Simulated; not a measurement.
Base system: TiO2 in the anatase structure (space group I4_1/amd, No. 141; a = 3.798 Å, c = 9.704 Å).

Structures relaxed with PBE, spin-orbit coupling left out, earlier PAW set.

Base:

Simulated powder pattern, Co Kα, λ = 1.79026 Å (kinematic, ideal powder, no thermal factors, no anomalous dispersion; the 10 strongest lines at most, above 2 %, up to 2θ = 90°):

| 2θ (°) | I/Imax (%) | hkl |
|---|---|---|
| 29.32 | 100 | (101) |
| 43.31 | 20 | (004) |
| 44.78 | 7.0 | (112) |
| 56.24 | 28 | (200) |
| 62.39 | 19 | (105) |
| 64.68 | 18 | (211) |
| 73.53 | 14 | (204) |
| 80.49 | 7.3 | (116) |
| 83.60 | 7.5 | (220) |
| 88.90 | 13 | (215) |

One thing is altered: a fraction x = 0.75 of the O sites is given to Te, ordered in a cell of 12 atoms (starting symmetry C2/m) and fully relaxed.

Starting cell:

```yaml
crystal:
  lattice:
    - [0.00000, 4.82978, 0.00000]
    - [-2.41489, -2.41489, 6.16933]
    - [9.65955, 0.00000, 0.00000]
  atoms:
    - { symbol: Ti, position: [0.50000, 0.00000, 0.25000] }
    - { symbol: Ti, position: [0.50000, 0.00000, 0.75000] }
    - { symbol: Ti, position: [0.25000, 0.50000, 0.37500] }
    - { symbol: Ti, position: [0.25000, 0.50000, 0.87500] }
    - { symbol: Te, position: [0.29360, 0.58720, 0.14680] }
    - { symbol: O, position: [0.29360, 0.58720, 0.64680] }
    - { symbol: Te, position: [0.04360, 0.08720, 0.27180] }
    - { symbol: Te, position: [0.04360, 0.08720, 0.77180] }
    - { symbol: Te, position: [0.45640, 0.91280, 0.47820] }
    - { symbol: O, position: [0.45640, 0.91280, 0.97820] }
    - { symbol: Te, position: [0.70640, 0.41280, 0.35320] }
    - { symbol: Te, position: [0.70640, 0.41280, 0.85320] }
```

Question: How do the reflections move or split?

Answer: 
Simulated powder pattern, Co Kα, λ = 1.79026 Å (kinematic, ideal powder, no thermal factors, no anomalous dispersion; the 10 strongest lines at most, above 2 %, up to 2θ = 90°):

```json
[
 {"2θ (°)": "21.66", "d (Å)": "4.764", "I/Imax (%)": "73", "hkl": "(2 0 -2)"},
 {"2θ (°)": "22.14", "d (Å)": "4.663", "I/Imax (%)": "32", "hkl": "(002)"},
 {"2θ (°)": "32.94", "d (Å)": "3.157", "I/Imax (%)": "46", "hkl": "(310)"},
 {"2θ (°)": "32.96", "d (Å)": "3.156", "I/Imax (%)": "95", "hkl": "(3 1 -2)"},
 {"2θ (°)": "33.60", "d (Å)": "3.097", "I/Imax (%)": "100", "hkl": "(112)"},
 {"2θ (°)": "35.29", "d (Å)": "2.953", "I/Imax (%)": "51", "hkl": "(400)"},
 {"2θ (°)": "39.61", "d (Å)": "2.642", "I/Imax (%)": "87", "hkl": "(020)"},
 {"2θ (°)": "40.77", "d (Å)": "2.570", "I/Imax (%)": "47", "hkl": "(2 0 -4)"},
 {"2θ (°)": "49.04", "d (Å)": "2.157", "I/Imax (%)": "39", "hkl": "(510)"},
 {"2θ (°)": "58.15", "d (Å)": "1.842", "I/Imax (%)": "33", "hkl": "(2 2 -4)"}
]
```

The indices refer to each structure's own conventional cell; one index is shown for lines that coincide. The space group is now C2/m (No. 12).

These are small ordered cells, not random alloys; other orderings at the same x differ. Whether these cells are dynamically stable was not tested. No Hubbard U is applied, and correlation can decide whether such a compound is a metal. All final runs are without spin polarisation.
